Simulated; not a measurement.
We look at the formation energy of AlC6 (P6/mmm) from the elements. Reaction: Al (fcc) + 6 C (graphite) → AlC6 (P6/mmm). Negative: the products are lower in energy. The value is per atom of the solid.

AlC6 (P6/mmm), 7 atoms in the cell; this is a structure built by hand that this text hasn't matched to a measured one, k-point mesh 12×12×8 on the run's own vectors.
```
CELL_PARAMETERS angstrom
      4.27059     0.00000     0.00000
     -2.13529     3.69844     0.00000
      0.00000     0.00000     5.83021
ATOMIC_POSITIONS crystal
  C  0.33347 0.33347 0.00000
  C  0.33347 0.00000 0.00000
  C  0.00000 0.66653 0.00000
  C  0.00000 0.33347 0.00000
  C  0.66653 0.00000 0.00000
  C  0.66653 0.66653 0.00000
  Al 0.00000 0.00000 0.50000
```

Al (fcc, Fm-3m), 1 atom in the cell, k-point mesh 26×26×26 on the run's own vectors. Conventional cell: a = 3.9834 Å, b = 3.9834 Å, c = 3.9834 Å, α = 90.00°, β = 90.00°, γ = 90.00°.

C (graphite, P6₃/mmc), 4 atoms in the cell, k-point mesh 18×18×6 on the run's own vectors. Conventional cell: a = b = 2.465 Å, c = 6.742 Å, α = β = 90.00°, γ = 120.00°.

All numbers come from an electronic-structure code, plane waves with PAW, the program's default PAW set, cutoff 420 eV, 500 eV for r2SCAN. The structures are at rest with PBE+D3(BJ); other levels are single points on them. Neutral cells; Fermi-Dirac smearing of at most 0.10 eV in the solids, energies taken to zero width. The lattices are those relaxed with PBE+D3(BJ), so at other levels the solids can be strained, which adds to the spread. A dispersion term (D3(BJ), or D4 for r2SCAN) was computed beside these levels and is taken off wherever the name lacks it. No zero-point or thermal terms. The structures are the rest points that the relaxations reached, not proven lowest.

Problem. Give the value at the level r2SCAN.

Solution. 0.37 eV/atom, for Al (fcc) + 6 C (graphite) → AlC6 (P6/mmm).

Problem. How does the value move with the functional?

Solution. 
```csv
Method,value (eV/atom),less r2SCAN
PBE+D3(BJ),0.31,-0.06
r2SCAN+D4,0.36,-0.01
```

The levels span 0.06 eV/atom, from PBE+D3(BJ) (0.31) to r2SCAN (0.37).
